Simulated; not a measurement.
Start of a relaxation of Ni, three planes-slab on fcc Cu, six planes-slab (a run towards one local minimum of the spacing) (facing atoms over hollows or bridges; layers strained to one cell; started ferromagnetic):

```
CELL_PARAMETERS angstrom
      2.49829     0.00000     0.00000
     -1.24915     2.16358     0.00000
      0.00000     0.00000    34.57900
ATOMIC_POSITIONS crystal
  Cu 0.33333 0.66667 0.26027
  Cu 0.66667 0.33333 0.32002
  Cu 0.00000 0.00000 0.37975
  Cu 0.33333 0.66667 0.43950
  Cu 0.66667 0.33333 0.49923
  Cu 0.00000 0.00000 0.55898
  Ni 0.33333 0.66667 0.62404
  Ni 0.66667 0.33333 0.68188
  Ni 0.00000 0.00000 0.73972
```
Starting moments (μB, in the order of the record's atoms Cu Cu Cu Cu Cu Cu Ni Ni Ni): 0.0 0.0 0.0 0.0 0.0 0.0 0.7 0.7 0.7.

Method: PBE+D3(BJ) (plane waves to 420 eV, PAW). Spin–orbit coupling is left out. Its k-point mesh 21×21×1, Fermi–Dirac width 0.05 eV. A dipole correction is on.

Held fixed: the whole cell; x and y of atoms 8, 9 are held; free forces relaxed under 0.012 eV/Å.

Task: What does it relax into, and how much energy is released?

Result: The energy falls by 0.096 eV, and the end has space group P3m1, which the start had and the run cannot lower; the largest move of an atom within the cell is 0.157 Å (Ni9).

```
CELL_PARAMETERS angstrom
      2.49829     0.00000     0.00000
     -1.24915     2.16358     0.00000
      0.00000     0.00000    34.57900
ATOMIC_POSITIONS crystal
  Cu 0.33333 0.66667 0.26153
  Cu 0.66667 0.33333 0.32182
  Cu 0.00000 0.00000 0.38169
  Cu 0.33333 0.66667 0.44170
  Cu 0.66667 0.33333 0.50161
  Cu 0.00000 0.00000 0.56155
  Ni 0.33333 0.66667 0.62049
  Ni 0.66667 0.33333 0.67782
  Ni 0.00000 0.00000 0.73519
```
Starting moments (μB, in the order of the record's atoms Cu Cu Cu Cu Cu Cu Ni Ni Ni): 0.0 0.0 0.0 0.0 0.0 0.0 0.7 0.7 0.7.
